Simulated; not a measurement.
Here is the system:

```
CELL_PARAMETERS angstrom
      3.70268     0.00000     0.00000
      1.85134     3.20662     0.00000
      1.85134    -1.06887     2.95000
ATOMIC_POSITIONS crystal
  Li 0.00000 0.00000 0.00000
  Cl 0.00000 0.50000 0.50000
```

No spin polarisation.

All numbers come from PBE (PAW, no spin-orbit coupling). Settings: 11×11×11 k-points, 0.05 eV Fermi–Dirac smearing.

Question: Estimate the mean in-plane stress (compression positive).

Answer: -1.1 GPa.

Question: Predict the gap character.

Answer: Direct at Γ.

Question: Estimate the valence-band top at Γ (three highest levels, from the VBM).

Answer: 0.00, -0.14, -0.14 eV.

The cells carry an imposed strain or load. Stability against distortions was not tested. The cell was made from LiCl in the rock salt structure (space group Fm-3m, No. 225) by this change: biaxial strain +1.67 %, plane normal [111], relaxed out of plane.
